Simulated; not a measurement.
The reference is SnS in the GeS type structure (space group Pnma, No. 62; a = 10.912 Å, b = 3.953 Å, c = 4.112 Å).

The change: hydrostatic tension (pressure −1 GPa).

Levels (PAW): PBEsol-D3(BJ) (420 eV, no SOC); r2SCAN (500 eV, spin-orbit coupling left out); HSE06 (420 eV, spin-orbit coupling left out).

One geometry, relaxed with PBEsol-D3(BJ), under each level:

```json
[
 {"level": "PBEsol-D3(BJ)", "band gap": "0.46 eV", "lowest conduction level above the VBM at special points": "Γ 0.46 eV; Y 0.86 eV; U 1.07 eV; Z 1.24 eV"},
 {"level": "r2SCAN", "band gap": "___", "lowest conduction level above the VBM at special points": "___"},
 {"level": "HSE06", "band gap": "0.79 eV", "lowest conduction level above the VBM at special points": "Γ 0.79 eV; Y 1.22 eV; U 1.43 eV"}
]
```

**Question.** Give the withheld r2SCAN results.

**Answer.** 
- r2SCAN, band gap: 0.56 eV
- r2SCAN, lowest conduction level above the VBM at special points: Γ 0.56 eV; Y 1.04 eV; U 1.22 eV; Z 1.40 eV

Single points use the geometry relaxed with PBEsol-D3(BJ). Their cutoffs differ, which shifts pressures a little. The hybrid gap comes from the SCF mesh plus the semilocal run's edge points and a few special points and is an upper bound. Load acts through the strain it causes; cell and atoms are relaxed under it. No phonon test of stability was made.
